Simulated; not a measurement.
```
Be
1.0
    2.23373     0.00000     0.00000
   -1.11686     1.93446     0.00000
    0.00000     0.00000    14.48263
Be
8
Direct
  0.00000   0.00000   0.99850
  0.33333   0.66667   0.12249
  0.66667   0.33333   0.24855
  0.00000   0.00000   0.37453
  0.33333   0.66667   0.50047
  0.66667   0.33333   0.62645
  0.00000   0.00000   0.75251
  0.33333   0.66667   0.87650
```

These are PBE (plane waves to 420 eV, PAW) values and carry that method's errors. No spin–orbit coupling. Its k-point mesh 27×27×6, Fermi–Dirac width 0.1 eV.

Q: This stack holds a planar fault. Which, and at what energy?

A: 1 × intrinsic fault in 3C of Be (in a parent form that need not be the stable one), layers hcccccch; about -700 mJ/m² each.
